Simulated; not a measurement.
## Tl, response to strain

Take Tl in the hcp (Mg type) structure (space group P6_3/mmc, No. 194; a = 3.4761 Å, c = 5.4715 Å; relaxed with 0.1 eV smearing) as the base. Axes: x lies along a and z along c of the hexagonal cell.

Strains are applied to the cell and any free atomic positions relax.

Method: PBEsol (plane waves to 420 eV, PAW, without spin-orbit coupling).

Notes on the quantities. energy relative to the base: free energy F.

```json
[
 {"variant": "base", "energy relative to the base": "0 meV/atom", "shortest interatomic distance": "3.393 Å"},
 {"variant": "tensor shear ε_xz = +1.14 %", "energy relative to the base": "+0.4 meV/atom", "shortest interatomic distance": "3.361 Å"},
 {"variant": "tensor shear ε_xz = +0.29 %", "energy relative to the base": "0.0 meV/atom", "shortest interatomic distance": "3.385 Å"},
 {"variant": "tensor shear ε_xz = +0.86 %", "energy relative to the base": "+0.2 meV/atom", "shortest interatomic distance": "3.369 Å"},
 {"variant": "tensor shear ε_xz = +1.71 %", "energy relative to the base": "+0.9 meV/atom", "shortest interatomic distance": "3.345 Å"},
 {"variant": "tensor shear ε_xz = +1.43 %", "energy relative to the base": "+0.6 meV/atom", "shortest interatomic distance": "3.353 Å"},
 {"variant": "tensor shear ε_xz = +0.57 %", "energy relative to the base": "+0.1 meV/atom", "shortest interatomic distance": "3.377 Å"},
 {"variant": "tensor shear ε_xz = +2.00 %", "energy relative to the base": "+1.3 meV/atom", "shortest interatomic distance": "3.337 Å"}
]
```

No phonon test of stability was made.

The program is a code for electronic structure.
